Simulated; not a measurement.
**BP: response to strain**

Consider BP in the zinc blende structure (space group F-43m, No. 216).

```
CELL_PARAMETERS angstrom
      0.00000     2.26828     2.26828
      2.26828     0.00000     2.26828
      2.26828     2.26828     0.00000
ATOMIC_POSITIONS crystal
  B  0.00000 0.00000 0.00000
  P  0.25000 0.25000 0.25000
```

Cartesian axes are those of the cell as printed.

Strains are applied to the cell and any free atomic positions relax; under biaxial strain the out-of-plane vector relaxes too.

Computed with r2SCAN (PAW, no SOC).

Candidates:
(a) biaxial strain −0.50 %, plane normal [001], relaxed out of plane
(b) biaxial strain −1.00 %, plane normal [001], relaxed out of plane
(c) biaxial strain −1.50 %, plane normal [001], relaxed out of plane

Q: Order them by out-of-plane strain, lowest first.

A: (a) biaxial strain −0.50 %, plane normal [001], relaxed out of plane (+0.20 %), (b) biaxial strain −1.00 %, plane normal [001], relaxed out of plane (+0.41 %), (c) biaxial strain −1.50 %, plane normal [001], relaxed out of plane (+0.61 %)

No phonon test of stability was made.
